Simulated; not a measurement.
**Mg2FeH6, element substitutions**

The parent structure is Mg₂FeH₆ (space group Fm-3m, No. 225; a = 6.344 Å; non-magnetic).

Each row replaces one element on all its sites; cell and atoms are relaxed.

All numbers come from PBEsol, spin-orbit coupling left out.

Candidates:
(a) H → Li
(b) Fe → P
(c) H → Ru

Before the change:

| Property | Result |
|---|---|
| Lattice parameter a | 6.344 Å |

Problem. Order them by lattice parameter a, highest first.

Solution. (a) H → Li (8.814 Å), (c) H → Ru (8.170 Å), (b) Fe → P (7.018 Å)

Other magnetic orders, which the real material may have, were not ruled out. Relaxations started from symmetric cells, and stability against distortions was not tested. As relaxed here, Li6Mg2Fe, Mg2PH6 and Mg2FeRu6 are hypothetical phases, not in the database extracts checked. Starting moments died away, wholly or in part, for H → Li, the base and H → Ru; another magnetic solution may exist. Spin-polarised in the final run: Li6Mg2Fe; the other runs are not. An odd electron count without spin: Mg2PH6.
